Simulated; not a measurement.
**P interstitial started as a split pair with P in zinc-blende AlP**

The numbers are results of PBE, PAW (plane waves to 420 eV), not measurements. A 2×2×2 supercell of 64 sites was used; the energies come from a 2×2×2 shifted sampling of its zone. Site at the start: split with P along <110>. Energies of charged states are corrected for periodic images (point charge plus alignment at distant sites). Dielectric constants: PBE linear response of the host. Host gap at this level: 1.63 eV. Finite-size and sampling errors can reach tenths of an eV here. Levels are measured in PBE's own, too narrow, gap. Spin–orbit coupling is left out. Each state is the lowest found from its start.

Formation energies E_f are given with the Fermi level at the valence-band maximum. Chemical conditions: Al-rich (Δμ(P) = -1.26 eV; only phases computed here count, gases as isolated molecules at 0 K); P-rich (Δμ(P) = 0.00 eV; only phases computed here count, gases as isolated molecules at 0 K). Reference phases: P: black phosphorus.

The name describes the start; the neighbours show where the added atom ended.

```csv
charge,moment (μB),largest move off a lattice site (Å),neighbours of the added atom at the end (Å),image correction with alignment (eV),"E_f, Al-rich (eV)","E_f, P-rich (eV)",above the lowest spin state (eV)
+1,0.0,0.39,"P 2.09, Al 2.34, Al 2.56, Al 2.58, P 3.04, P 3.24, P 3.25",0.32,4.31,3.05,0.00
+1,not spin-polarised,0.39,"P 2.09, Al 2.34, Al 2.56, Al 2.58, P 3.04, P 3.24, P 3.25",0.32,4.31,3.05,0.00
0,1.0,0.38,"P 2.13, Al 2.29, Al 2.50, Al 2.50, P 3.01, P 3.28, P 3.28",0.00,4.63,3.36,0.00
−1,not spin-polarised,0.36,"P 2.20, Al 2.25, Al 2.43, Al 2.43, P 2.97, P 3.28, P 3.28",-0.01,5.54,4.28,0.00
```

Starting moments that weren't kept: charge +1 began with 2 μB and ended with 0.0.

Not the lowest form: the same atoms on another site or from another start ended lower, by 0.66 eV at charge +1. The levels below are those of this configuration alone.

Transition levels above the valence-band maximum: ε(+1/0) = 0.32 eV; ε(0/−1) = 0.91 eV.

Flagged in the runs: a strain field that reaches the edge of the cell.
